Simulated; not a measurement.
An input (r2SCAN, scalar-relativistic without spin-orbit coupling, earlier PAW set):

Input:
```yaml
crystal:
  lattice:
    - [4.8033861749, 0, 0]
    - [0, 4.8033861749, 0]
    - [0, 0, 4.9257545504]
  atoms:
    - { symbol: Si, position: [0.5, 0.5, 0.5] }
    - { symbol: Si, position: [0, 0, 0] }
    - { symbol: Mo, position: [0, 0.5, 0.25] }
    - { symbol: Mo, position: [0, 0.5, 0.75] }
    - { symbol: Mo, position: [0.25, 0, 0.5] }
    - { symbol: Mo, position: [0.75, 0, 0.5] }
    - { symbol: Mo, position: [0.5, 0.25, 0] }
    - { symbol: Mo, position: [0.5, 0.75, 0] }
basis: { ecutwfc: 500, ecutrho_ratio: 4, xc_grid: 4, fft_grid_basis: typed }
kpoints: { mp_grid: { grid: [10, 10, 10] } }
hamiltonian:
  xc: r2scan
  dispersion: none
  pseudopotentials: { paw: { folder: ./paw }, kind: paw }
scf: { occupations: { method: fermi_dirac, width: 0.05 } }
relax: { f_tol: 0.005, max_steps: 50, cell: { stress_tol: 0.01, fix: [a, b, gamma] } }
output: { forces: true, stress: true }
checkpoint: { write: state.ck, write_every: 1000 }
```

Q: Which symmetry and how many k-points will the program report, and about how many plane waves at Γ?

A: Space group P42/mmc (ITA 131) with 16 operations, k-points 126 of 1000, and 2897 plane waves at Γ.

Q: And the final pressure?

A: 6.75 GPa (compression positive).

The cells carry an imposed strain or load. Whether these cells are dynamically stable was not tested. All final runs are without spin polarisation. The cell was made from Mo3Si in the A15 (Cr3Si type) structure (space group Pm-3n, No. 223) by this change: biaxial strain −1.67 %, plane normal [001], relaxed out of plane.
